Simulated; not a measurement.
A computed series for BN: response to strain

Take BN (space group P6_3/mmc, No. 194; a = 2.500 Å, c = 6.412 Å; layered, stacked along the Cartesian z axis) as the base. Axes: x lies along a and z along c of the hexagonal cell.

Strains are applied to the cell and any free atomic positions relax; under biaxial strain the out-of-plane vector relaxes too.

Calculations: PBEsol-D3(BJ) (PAW, without spin-orbit coupling).

Candidates:
(a) biaxial strain +1.80 %, plane normal [001], relaxed out of plane
(b) biaxial strain +2.40 %, plane normal [001], relaxed out of plane
(c) biaxial strain +0.60 %, plane normal [001], relaxed out of plane
(d) biaxial strain +3.00 %, plane normal [001], relaxed out of plane
(e) biaxial strain +1.20 %, plane normal [001], relaxed out of plane

Notes on the quantities. in-plane stress: mean in-plane stress (compression positive).

Task: Order them by in-plane stress, highest first.

Result: (c) biaxial strain +0.60 %, plane normal [001], relaxed out of plane (-6.6 GPa), (e) biaxial strain +1.20 %, plane normal [001], relaxed out of plane (-12.8 GPa), (a) biaxial strain +1.80 %, plane normal [001], relaxed out of plane (-18.6 GPa), (b) biaxial strain +2.40 %, plane normal [001], relaxed out of plane (-24.1 GPa), (d) biaxial strain +3.00 %, plane normal [001], relaxed out of plane (-29.4 GPa)

Stability against distortions was not tested.
